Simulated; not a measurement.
The reference is PbSe in the rock salt structure (space group Fm-3m, No. 225; a = 6.2178 Å). Axes: x, y, z lie along the cube axes.

Level of theory: PBE (PAW, spin-orbit coupling left out).

For the base:

| Item | Value |
|---|---|
| Valley order | L along ⟨111⟩ 0.43 eV; a point along ⟨110⟩, about 0.6 Å⁻¹ from Γ 1.22 eV |
| Hole mass | 0.18 mₑ along k, 0.11 mₑ across (at L) |

Perturbation: tensile biaxial strain of 0.83 % in the plane normal to [111], as in epitaxy on a mismatched substrate; the out-of-plane cell vector and the atoms relax.

Q: What happens to the valley order, energy relative to the base, hole mass and out-of-plane strain?

A: The valley order (the lowest conduction-band minima on the path, energy above the VBM, named in the base's zone) becomes L along [111] 0.36 eV; L along [1-11] 0.46 eV; a point along [01-1], about 0.6 Å⁻¹ from Γ 1.26 eV (base: L along ⟨111⟩ 0.43 eV; a point along ⟨110⟩, about 0.6 Å⁻¹ from Γ 1.22 eV); the energy rises by 0.9 meV/atom; the hole mass becomes 0.19 mₑ along k, 0.12 mₑ across (at L) (base: 0.18 mₑ along k, 0.11 mₑ across (at L)); the out-of-plane strain comes out as -0.86 %.

Spin-orbit coupling, missing from the scalar runs, can matter with Pb. The levels and masses belong to the bands next to the band gap. Effective masses come from finite differences of ±0.01 Å⁻¹. Along k means along the line from Γ to the band edge. No phonon test of stability was made.
